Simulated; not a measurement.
FeCo (CsCl type, Pm-3m), the quasi-harmonic free energy with the program, LDA functional, plane-wave PAW. Ferromagnetic order is imposed and kept at all temperatures. The cell was generated from a structure type, relaxed within its symmetry, and need not be the phase found at ambient conditions. The electronic state was not tested for a lower one in any of the run's cells.

```json
[
 {"T (K)": "50", "α_L (10⁻⁶/K)": "0.5", "C_P (J/mol/K)": "6.4", "bulk modulus B_T (GPa)": "228", "γ": "0.64"},
 {"T (K)": "100", "α_L (10⁻⁶/K)": "2.5", "C_P (J/mol/K)": "24.4", "bulk modulus B_T (GPa)": "227", "γ": "0.91"},
 {"T (K)": "150", "α_L (10⁻⁶/K)": "4.1", "C_P (J/mol/K)": "35.5", "bulk modulus B_T (GPa)": "225", "γ": "1.01"},
 {"T (K)": "200", "α_L (10⁻⁶/K)": "5.0", "C_P (J/mol/K)": "41.4", "bulk modulus B_T (GPa)": "223", "γ": "1.05"},
 {"T (K)": "250", "α_L (10⁻⁶/K)": "5.6", "C_P (J/mol/K)": "44.8", "bulk modulus B_T (GPa)": "?", "γ": "1.07"},
 {"T (K)": "400", "α_L (10⁻⁶/K)": "6.5", "C_P (J/mol/K)": "49.3", "bulk modulus B_T (GPa)": "214", "γ": "1.09"},
 {"T (K)": "450", "α_L (10⁻⁶/K)": "6.7", "C_P (J/mol/K)": "?", "bulk modulus B_T (GPa)": "212", "γ": "1.10"},
 {"T (K)": "500", "α_L (10⁻⁶/K)": "6.8", "C_P (J/mol/K)": "50.8", "bulk modulus B_T (GPa)": "209", "γ": "1.10"}
]
```

Q: Some entries are withheld; supply them.

A: 
- 250, bulk modulus B_T (GPa): 221
- 450, C_P (J/mol/K): 50.1

The crystal is held in this phase throughout; melting and phase transitions are not modelled.

The PAW data sets were generated under PBE and serve the other functionals too.
